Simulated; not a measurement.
**H on the unreconstructed (0001) surface of MoP (top plane Mo), one in a 2x2 cell, started at the site 'over P at depth 1.4 Å'**

All values below come from PBE (plane waves to 420 eV, PAW).

Slab: 29 atoms, 9.4 Å thick at the start under the adsorbate (thin: gaps and levels are the slab's own); k 5x5x1, smearing 0.1 eV, dipole-corrected; 12 atoms held, the rest relaxed; held to the start's symmetry, so lower structures may exist; no spin, no spin-orbit, no U, no dispersion correction.

```yaml
adsorption energy against ½ H2(g): -0.60 eV
work_function_of_the_top_face: 4.18 eV
change_of_the_work_function: 0.053 eV
shift_of_the_top_vacuum_level_against_the_same_slab_when_clean: 0.054 eV
energy_released_by_relaxation: 0.093 eV
height_of_the_binding_atom_over_the_top_host_atoms: 0.933 Å
nearest_host_atoms_of_the_binding_atom: Mo at 2.07 Å, Mo at 2.07 Å, Mo at 2.07 Å
host_atoms_bonded_to_the_adsorbate_at_the_end: 3 Mo
largest_move_of_a_host_atom: 0.07 Å
cost: about 3.0 core-minutes (a rough figure)
```

Negative values mean binding.
